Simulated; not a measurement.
## CsI, response to strain

Start from CsI in the CsCl type structure (space group Pm-3m, No. 221).

```
CsI
1.0
    4.66692     0.00000     0.00000
    0.00000     4.66692     0.00000
    0.00000     0.00000     4.66692
Cs I
1 1
Cartesian
  0.00000   0.00000   0.00000
  2.33346   2.33346   2.33346
```

Cartesian axes are those of the cell as printed.

Strains are applied to the cell and any free atomic positions relax; under biaxial strain the out-of-plane vector relaxes too; under stress the whole cell relaxes.

All numbers come from PBE/PAW, without spin-orbit coupling.

| variant | space group | band gap | gap character |
|---|---|---|---|
| base | Pm-3m (No. 221) | 3.69 eV | indirect, M → Γ |
| biaxial strain −1.76 %, plane normal [001], relaxed out of plane | P4/mmm (No. 123) | 3.72 eV | indirect, R → Γ |
| biaxial strain −1.47 %, plane normal [001], relaxed out of plane | P4/mmm (No. 123) | 3.72 eV | indirect, R → Γ |
| biaxial strain +1.46 %, plane normal [001], relaxed out of plane | P4/mmm (No. 123) | 3.56 eV | indirect, M → Γ |
| biaxial strain +2.46 %, plane normal [111], relaxed out of plane | R-3m (No. 166) | 3.60 eV | indirect, F → Γ |
| isotropic strain −5.96 % | Pm-3m (No. 221) | 3.99 eV | indirect, M → Γ |
| isotropic strain −5.13 % | Pm-3m (No. 221) | 4.04 eV | indirect, M → Γ |
| isotropic strain +1.40 % | Pm-3m (No. 221) | 3.57 eV | indirect, M → Γ |
| isotropic strain +2.32 % | Pm-3m (No. 221) | 3.50 eV | indirect, M → Γ |
| uniaxial stress, 8 GPa compression along z | P4/mmm (No. 123) | 2.20 eV | indirect, M → Γ |

With I present, leaving out spin-orbit coupling can change the band edges. Beyond what the load breaks, stability against distortions was not tested. Under uniaxial stress, 8 GPa compression along z the cell changed shape so far that it is another structure. Labels are those of the standard path for the cell's own space group.
